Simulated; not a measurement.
Structures of equal composition on the (100) surface of germanium: 1 pair of surface atoms bonded, B on one of 2 atoms of the third shell, Cl on every dangling bond; 1 pair of surface atoms bonded, B on one of 2 atoms under the surface, Cl on every dangling bond. The slabs share one bottom face, and each structure is named by its start. These are constructed structures in small cells; real faces may alloy, dewet or reconstruct in larger ones, and not all known structures of the face are among them. Slabs of about 17 Å with all that they carry, Fermi-Dirac smearing of 0.025 eV. Bottom of the slabs: built like the top, H on every dangling bond, free. Relaxed from the named starts with such symmetry as they have, on meshes of like density; energies extrapolated to zero smearing; no spin-orbit coupling, no U. Spin-polarised runs, if any, are marked in brackets, and their order is one that fits the cell; the others ran without spin. Where a second, spin-polarised start was run, the lower counts.

Level of theory: PBE (plane waves to 420 eV, PAW).

Problem. Order them by energy per 1x1 cell (lowest first) at the level PBE.

Solution. 1 pair of surface atoms bonded, B on one of 2 atoms under the surface, Cl on every dangling bond (0.000 eV (like top atoms buckled by 0.6 Å) [spin start, no net moment], no gap over 0.04 eV on the mesh), 1 pair of surface atoms bonded, B on one of 2 atoms of the third shell, Cl on every dangling bond (0.140 eV [spin start, no net moment], no gap over 0.04 eV on the mesh)
